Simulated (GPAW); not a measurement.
GPAW run on NiH₂O₂ (P-3m1, 5 atoms in the cell): self-consistent single point.

Level of theory: PBEsol, GPAW PAW datasets PBEsol (made by gpaw-setup) (plane waves; GPAW).

```
Ni(HO)2
1.0
    3.12512     0.00000     0.00000
   -1.56256     2.70643     0.00000
    0.00000     0.00000     4.47345
Ni H O
1 2 2
Cartesian
  0.00000   0.00000   0.00000
  0.00000   1.80429   2.50097
  1.56256   0.90214   1.97248
  0.00000   1.80429   3.46746
  1.56256   0.90214   1.00599
```
Moments meant for the start (each program seeds them in its own way; μB, in the order of the atoms Ni H H O O): 2.0 0.0 0.0 0.0 0.0.

Reference input (self-consistent single point, DFT PBEsol, plane waves, GPAW PAW datasets PBEsol (made by gpaw-setup)): spinpol = true; mode = pw; ecut = 950 eV; xc = PBEsol; kpts = 6 6 4; mesh shift (steps) = 0 0 0; occupations.name = fermi-dirac; occupations.width = 0.02 eV; nbands = -6; convergence.density = 1e-05 e/electron; convergence.bands = -4; symmetry.symmorphic = false. This run's input differs from it in these lines:

```diff
@@ -20,3 +20,3 @@
             xc='PBEsol',
-            kpts={'size': (6, 6, 4), 'gamma': True},
+            kpts=(5, 5, 3),
             occupations=FermiDirac(0.02),
```

The program printed (abridged):

```
     iter     time        total  log10-change:  magmom
                         energy   eigst   dens
iter:   1 --:--:--   -31.047882   +0.89           +2.0007
iter:   2 --:--:--   -31.114355   +0.19  -1.05    +2.0002
iter:   3 --:--:--   -29.791353   -0.60  -1.09    +2.0000
iter:   4 --:--:--   -29.766288   -1.57  -1.43    +2.0000
iter:   5 --:--:--   -29.877200   -1.46  -1.48    +2.0000
iter:   6 --:--:--   -29.769765   -2.15  -2.08    +2.0000
iter:   7 --:--:--   -29.696866   -2.13  -2.13    +2.0000
iter:   8 --:--:--   -29.696760   -4.06  -2.57    +2.0000
iter:   9 --:--:--   -29.694661c  -3.05  -2.70    +2.0000
   [... lines left out ...]
iter:  12 --:--:--   -29.693688c  -4.95  -3.37    +2.0000
iter:  13 --:--:--   -29.693642c  -5.92  -3.64    +2.0000
iter:  14 --:--:--   -29.693619c  -5.35  -3.92    +2.0000
iter:  15 --:--:--   -29.693616c  -6.79  -4.25    +2.0000
iter:  16 --:--:--   -29.693617c  -6.88  -4.43    +2.0000
iter:  17 --:--:--   -29.693617c  -8.05c -4.40    +2.0000
iter:  18 --:--:--   -29.693618c  -6.99  -4.45    +2.0000
iter:  19 --:--:--   -29.693618c  -8.46c -4.61    +2.0000
iter:  20 --:--:--   -29.693617c  -6.80  -4.62    +2.0000
iter:  21 --:--:--   -29.693616c  -7.44c -4.66    +2.0000
iter:  22 --:--:--   -29.693616c  -9.10c -5.24c   +2.0000
Converged after 22 iterations.

Dipole moment: (0.000000, -0.000000, -0.000000) |e|*Ang

Total magnetic moment: (0.000000, 0.000000, 2.000000)
Local magnetic moments:
   0 Ni ( 0.000000,  0.000000,  1.615092)
   1 H  ( 0.000000,  0.000000,  0.001585)
   2 H  ( 0.000000,  0.000000,  0.001585)
   3 O  ( 0.000000,  0.000000,  0.133388)
   4 O  ( 0.000000,  0.000000,  0.133388)

Energy contributions relative to reference atoms: (reference = -45425.011529)

Kinetic:        +39.181553
Potential:      -37.566963
External:        +0.000000
XC:             -31.821279
Entropy (-ST):   -0.000000
Local:           +0.513073
SIC:             +0.000000
--------------------------
Free energy:    -29.693616
Extrapolated:   -29.693616

Spin contamination: 0.019013 electrons
Showing only first 2 kpts
                      Up                     Down
   [... lines left out ...]
Fermi level: 5.04354
Gap: 1.147 eV
Direct gap: 1.429 eV
   [... lines left out ...]
Energy (eV): -29.693616

Forces in eV/Ang:
  0 Ni   -0.00000    0.00000    0.00000
  1 H     0.00000    0.00000   -0.67868
  2 H    -0.00000   -0.00000    0.67868
  3 O     0.00000   -0.00000    0.78119
  4 O     0.00000    0.00000   -0.78119

Stress tensor:
    -0.001478     0.000000     0.000000
     0.000000    -0.001478    -0.000000
     0.000000    -0.000000    -0.024481
Stress (GPa, Voigt): [-0.2368 -0.2368 -3.9222 -0.      0.      0.    ]
```

The run converged in 22 iterations. GPAW prints stress with tension positive. Against the reference run the free energy hardly moves (within 1 meV/atom), the largest force moves little (0.785 to 0.781 eV/Å), the gap on the mesh goes from 1.006 to 1.147 eV and the size of the net moment stays at 0.40 μB/atom.

The starting cell comes from a database of computed structures (which also holds hypothetical and non-ambient phases and stackings), without a prior relaxation at this level. With one magnetic atom in the cell only a parallel order is possible. Another mesh or the band path of this cell gives a smaller gap, so this value is not converged in the mesh.
